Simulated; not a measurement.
The parent structure is GaSb in the zinc blende structure (space group F-43m, No. 216).

```
GaSb
1.0
    0.00000     3.02440     3.02440
    3.02440     0.00000     3.02440
    3.02440     3.02440     0.00000
Ga Sb
1 1
Cartesian
  0.00000   0.00000   0.00000
  1.51220   1.51220   1.51220
```

Cartesian axes are those of the cell as printed.

All numbers come from plane-wave PAW DFT at the LDA level (unnamed code 420 eV), no spin-orbit coupling.

Strains are applied to the cell and any free atomic positions relax.

One change was made to it. Results:

```tsv
quantity	base	after
energy relative to the base (free energy F)	0 meV/atom	+0.7 meV/atom
shortest interatomic distance	2.619 Å	2.628 Å
pressure (mean of the normal stresses, compression positive)	0.0 GPa	-0.5 GPa
```

Task: Which change produced these results?
A. uniaxial strain ε_zz = −2.50 %
B. uniaxial strain ε_zz = +2.50 %
C. uniaxial strain ε_zz = +1.00 %

Result: C, uniaxial strain ε_zz = +1.00 %. For comparison, the energy relative to the base in the other runs: uniaxial strain ε_zz = −2.50 % gives +4.8 meV/atom; uniaxial strain ε_zz = +2.50 % gives +4.5 meV/atom.

Stability against distortions was not tested. All final runs are without spin polarisation.
